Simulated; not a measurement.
The parent structure is CaS in the rock salt structure (space group Fm-3m, No. 225).

```
CaS
1.0
    0.00000     2.85601     2.85601
    2.85601     0.00000     2.85601
    2.85601     2.85601     0.00000
Ca S
1 1
Direct
  0.00000   0.00000   0.00000
  0.50000   0.50000   0.50000
```

Cartesian axes are those of the cell as printed.

Method: DFT with PBE, PAW potentials and a 420 eV plane-wave cutoff, without spin-orbit coupling.

It is then changed as follows: an isotropic linear strain of +2.00 %, atoms relaxed at fixed cell.

Question: Predict the stress tensor and what it implies for the stiffness.

Answer: Stress of the strained cell less that of the base (GPa, compression positive):
```
  -2.99    0.00    0.00
   0.00   -2.99    0.00
   0.00    0.00   -2.99
```

Then B = −ΔP/(ΔV/V₀) with ΔV/V₀ = 0.0612 gives secant stiffness values (nonlinear terms included at this strain): B ≈ 49 GPa.

As a check, the harmonic strain energy −½ V₀ Δσ:ε is 13 meV/atom; the computed energy rise is 14 meV/atom.

No phonon test of stability was made.
